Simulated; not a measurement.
Consider MgTe in the wurtzite structure (space group P6_3mc, No. 186; a = 4.577 Å, c = 7.456 Å).

Computed with DFT with r2SCAN, PAW potentials and a 500 eV plane-wave cutoff, no spin-orbit coupling.

For the base:

| Property | Value |
|---|---|
| Lattice parameter a | 8.649 bohr |

Perturbation: a negative pressure, −2 GPa.

**Question.** Estimate the effect on the lattice parameter a.

**Answer.** The lattice parameter a increases by 0.177 bohr, from 8.649 bohr to 8.826 bohr.

Load acts through the strain it causes; cell and atoms are relaxed under it. Stability against distortions was not tested.
